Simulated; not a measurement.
MgO, alloy series

Start from MgO in the rock salt structure (space group Fm-3m, No. 225; a = 4.2141 Å).

The other end (x = 1) is CaO in the rock salt structure (space group Fm-3m, No. 225): 13.54 Å³/atom, gap 3.54 eV.

Ca replaces a fraction x of Mg; each row is one arrangement (x, atoms in the cell, starting space group or random), fully relaxed.

Calculations: PBEsol, no spin-orbit coupling.

Candidates:
(a) x(Ca) = 0.5, 8 atoms, I4_1/amd
(b) x(Ca) = 0.667, 6 atoms, Immm
(c) x(Ca) = 0.25, 8 atoms, P4/mmm
(d) x(Ca) = 0.75, 8 atoms, Pm-3m

Notes on the quantities. deviation of the volume from the linear: Vegard-type) interpolation.

### Question
Order them by deviation of the volume from the linear, lowest first.

### Answer
(b) x(Ca) = 0.667, 6 atoms, Immm (+0.6 %), (a) x(Ca) = 0.5, 8 atoms, I4_1/amd (+1.3 %), (d) x(Ca) = 0.75, 8 atoms, Pm-3m (+1.5 %), (c) x(Ca) = 0.25, 8 atoms, P4/mmm (+2.0 %)

These are small ordered cells, not random alloys; other orderings at the same x differ. Stability against distortions was not tested.
